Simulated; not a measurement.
Pair distribution function (total) of Ta (bcc), cell Ta54, begun in the crystal structure, held near 2 GPa [in the run: it stayed crystalline; mean temperature 292 K (target 300 K); density 16.48 g/cm³; one k-point, which a denser mesh shifts by -0.2 GPa in pressure and 0.07 eV/Å in forces], from MD at 292 K. Method: PBE (plane waves, PAW). Volume per atom 18.23 Å³, mean pressure 1.9 GPa.

(r (Å), g(r)): (1.86, 0.00); (1.90, 0.00); (1.94, 0.00); (1.98, 0.00); (2.02, 0.00); (2.06, 0.00); (2.10, 0.00); (2.14, 0.00); (2.18, 0.00); (2.22, 0.00); (2.26, 0.00); (2.30, 0.00); (2.34, 0.00); (2.38, 0.00); (2.42, 0.00); (2.46, 0.00); (2.50, 0.00); (2.54, 0.00); (2.58, 0.00); (2.62, 0.00); (2.66, 0.03); (2.70, 0.29); (2.74, 1.23); (2.78, 3.47); (2.82, 6.47); (2.86, 8.29); (2.90, 7.35); (2.94, 4.75); (2.98, 2.26); (3.02, 0.81); (3.06, 0.22); (3.10, 0.17); (3.14, 0.43); (3.18, 1.05); (3.22, 2.01); (3.26, 3.06); (3.30, 3.79); (3.34, 3.63); (3.38, 2.78); (3.42, 1.62); (3.46, 0.82); (3.50, 0.32); (3.54, 0.11); (3.58, 0.02); (3.62, 0.00); (3.66, 0.00); (3.70, 0.00); (3.74, 0.00); (3.78, 0.00); (3.82, 0.00); (3.86, 0.00); (3.90, 0.00); (3.94, 0.00); (3.98, 0.00); (4.02, 0.00); (4.06, 0.00); (4.10, 0.00); (4.14, 0.00); (4.18, 0.00); (4.22, 0.00); (4.26, 0.00); (4.30, 0.00); (4.34, 0.00); (4.38, 0.00); (4.42, 0.01); (4.46, 0.06); (4.50, 0.22); (4.54, 0.74); (4.58, 1.58); (4.62, 2.74); (4.66, 3.75); (4.70, 3.90); (4.74, 3.19); (4.78, 2.03); (4.82, 1.06); (4.86, 0.38); (4.90, 0.11); (4.94, 0.03)

Problem. From the above, determine where the second shell ends and the number of neighbours in the first two shells together.

Solution. g is nil from 3.6 to 4.4 Å, so any cut there serves; 14.0 neighbours in the two shells, from n = 4πρ∫r²g(r)dr: the 8 nearest and 6 next-nearest of bcc, whose peaks meet at the deep minimum near 3.10 Å, where g falls to 0.17.
